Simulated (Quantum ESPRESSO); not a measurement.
The steps of a band-structure calculation for Mg2CoN2 (C2/m, 10 atoms in the cell) with Quantum ESPRESSO.

Method: LDA (PZ), GBRV 1.5 ultrasoft (LDA) pseudopotentials (plane waves; Quantum ESPRESSO).

Step 1 (scf):

```fortran
&control
   calculation = 'scf'
   prefix = 'mg2con2'
   outdir = './out'
   pseudo_dir = './'
   tprnfor = .true.
   tstress = .true.
/
&system
   ibrav = 0
   celldm(1) = 10.33420990
   nat = 10
   ntyp = 3
   ecutwfc = 50
   ecutrho = 400
   occupations = 'smearing'
   smearing = 'mp'
   degauss = 0.0147
   nspin = 2
   starting_magnetization(2) = 0.176
/
&electrons
   conv_thr = 1e-10
   mixing_beta = 0.4
/
ATOMIC_SPECIES
Mg    24.3050  mg_lda_v1.4.uspp.F.UPF
Co    58.9332  co_lda_v1.2.uspp.F.UPF
N     14.0070  n_lda_v1.2.uspp.F.UPF
ATOMIC_POSITIONS crystal
Mg    0.32105000    0.32105000    0.41009000
Mg    0.67895000    0.67895000    0.58991000
Mg    0.96919000    0.96919000    0.25256000
Mg    0.03081000    0.03081000    0.74744000
Co    0.62678000    0.62678000    0.11923000
Co    0.37322000    0.37322000    0.88077000
N     0.81877000    0.81877000    0.39448000
N     0.18123000    0.18123000    0.60552000
N     0.52503000    0.52503000    0.78714000
N     0.47497000    0.47497000    0.21286000
K_POINTS automatic
3 3 3  0 0 0
CELL_PARAMETERS alat
   0.92022618    -0.39138699     0.00000000
   0.92022618     0.39138699     0.00000000
  -0.55608185     0.00000000     0.99948006
```

Step 2 (bands):

```fortran
&control
   calculation = 'bands'
   prefix = 'mg2con2'
   outdir = './out'
   pseudo_dir = './'
   verbosity = 'high'
/
&system
   ibrav = 0
   celldm(1) = 10.33420990
   nat = 10
   ntyp = 3
   ecutwfc = 50
   ecutrho = 400
   occupations = 'smearing'
   smearing = 'mp'
   degauss = 0.0147
   nbnd = 58
   nspin = 2
   starting_magnetization(2) = 0.176
/
&electrons
   conv_thr = 1e-10
   startingwfc = 'random'
   diago_thr_init = 1.0d-6
   diagonalization = 'cg'
/
ATOMIC_SPECIES
Mg    24.3050  mg_lda_v1.4.uspp.F.UPF
Co    58.9332  co_lda_v1.2.uspp.F.UPF
N     14.0070  n_lda_v1.2.uspp.F.UPF
ATOMIC_POSITIONS crystal
Mg    0.32105000    0.32105000    0.41009000
Mg    0.67895000    0.67895000    0.58991000
Mg    0.96919000    0.96919000    0.25256000
Mg    0.03081000    0.03081000    0.74744000
Co    0.62678000    0.62678000    0.11923000
Co    0.37322000    0.37322000    0.88077000
N     0.81877000    0.81877000    0.39448000
N     0.18123000    0.18123000    0.60552000
N     0.52503000    0.52503000    0.78714000
N     0.47497000    0.47497000    0.21286000
K_POINTS crystal_b
11
  0.00000000   0.00000000  -0.50000000   6  ! X
  0.00000000   0.00000000   0.00000000   8  ! G
  0.50000000   0.00000000   0.00000000   1  ! Y
  0.50000000   0.00000000  -0.50000000   9  ! L
  0.00000000   0.00000000   0.00000000   7  ! G
 -0.50000000  -0.50000000   0.50000000   1  ! Z
 -0.50000000  -0.50000000   0.00000000   7  ! N
  0.00000000   0.00000000   0.00000000   9  ! G
  0.00000000  -0.50000000   0.50000000   1  ! M
  0.00000000  -0.50000000   0.00000000   8  ! R
  0.00000000   0.00000000   0.00000000   1  ! G
CELL_PARAMETERS alat
   0.92022618    -0.39138699     0.00000000
   0.92022618     0.39138699     0.00000000
  -0.55608185     0.00000000     0.99948006
```

Step 3 (bands.x):

```fortran
&bands
   prefix = 'mg2con2'
   outdir = './out'
   filband = 'bands.dat'
   lsym = .false.
/
```

Output of bands (abridged):

```
     Atomic positions and unit cell read from directory:
     ./out/mg2con2.save/

     Message from routine setup:
     using ibrav=0 with symmetry is DISCOURAGED, use correct ibrav instead
     G-vector sticks info
     --------------------
     sticks:   dense  smooth     PW     G-vecs:    dense   smooth      PW
     Sum        2441    1233    347               107369    37987    5791

     bravais-lattice index     =            0
   [... lines left out ...]
     unit-cell volume          =     794.5787 (a.u.)^3
     atomic species   magnetization
   [... lines left out ...]

   [... 56 blocks of this kind left out ...]

 ------ SPIN DOWN ----------

          k = 0.0000 0.0000-0.5003 (  4750 PWs)   bands (ev):

   -84.6485 -84.6111 -64.8731 -64.8705 -64.7932 -64.7909 -48.8626 -48.7190
   -48.5863 -48.4993 -47.8030 -47.7744 -32.3627 -32.3323 -32.3208 -32.3152
   -32.2938 -32.2890 -32.2839 -32.2795 -32.2466 -32.2320 -32.1941 -32.1805
    -5.3823  -5.3423  -4.2305  -3.6545   3.8758   4.2278   4.2373   4.9102
     4.9771   4.9909   5.1735   5.4447   5.6763   6.3219   6.4001   6.6196
     6.9410   8.0214   8.0931   8.5011   9.2205   9.2773   9.5543  10.1478
    10.4155  10.8303  12.6303  12.9789  14.3639  14.4581  14.4585  15.1775
    16.0093  16.1381

          k = 0.0000 0.0000-0.4169 (  4746 PWs)   bands (ev):

   -84.6485 -84.6111 -64.8731 -64.8705 -64.7932 -64.7909 -48.8625 -48.7191
   -48.5863 -48.4993 -47.8030 -47.7744 -32.3628 -32.3321 -32.3208 -32.3153
   -32.2938 -32.2889 -32.2839 -32.2795 -32.2465 -32.2321 -32.1941 -32.1806
    -5.5147  -5.2088  -4.2205  -3.6547   3.8400   3.9759   4.4997   4.8431
     4.9830   5.0540   5.1306   5.4915   5.6685   6.2496   6.4436   6.6639
     7.0218   7.9454   8.1224   8.4998   9.1159   9.3438   9.5302  10.1240
    10.4207  10.8670  12.4414  13.1412  14.2598  14.5247  14.5427  15.2849
    16.0068  16.1779

   [... 56 blocks of this kind left out ...]
```

Output of bands.x (abridged):

```
     Reading xml data from directory:

     ./out/mg2con2.save/

     G-vector sticks info
     --------------------
     sticks:   dense  smooth     PW     G-vecs:    dense   smooth      PW
     Sum        2441    1233    347               107369    37987    5791

     Reading collected, re-writing distributed wavefunctions
     high-symmetry point:  0.0000 0.0000-0.5003   x coordinate   0.0000
     high-symmetry point:  0.0000 0.0000 0.0000   x coordinate   0.5003
     high-symmetry point:  0.2717-0.6388 0.1512   x coordinate   1.2107
     high-symmetry point:  0.2717-0.6388-0.3491   x coordinate   1.2107
     high-symmetry point:  0.0000 0.0000 0.0000   x coordinate   1.9876
     high-symmetry point: -0.5433 0.0000 0.1980   x coordinate   2.5659
     high-symmetry point: -0.5433 0.0000-0.3023   x coordinate   2.5659
     high-symmetry point:  0.0000 0.0000 0.0000   x coordinate   3.1877
     high-symmetry point: -0.2717-0.6388 0.3491   x coordinate   3.9647
     high-symmetry point: -0.2717-0.6388-0.1512   x coordinate   3.9647
     high-symmetry point:  0.0000 0.0000 0.0000   x coordinate   4.6751

     Plottable bands (eV) written to file bands.dat.gnu
     Bands written to file bands.dat

   JOB DONE.
```

The starting cell comes from a database of computed structures (which also holds hypothetical and non-ambient phases and stackings), without a prior relaxation at this level. Both Co atoms started with parallel moments of 3 μB. The scf run ended at 1.99 μB for the whole cell, a state of lower spin that need not be the lowest; no antiparallel order was tried here. The k-path and its labels are those of a triclinic lattice: in C2/m, Y and R are equivalent by symmetry, and so are L and M.
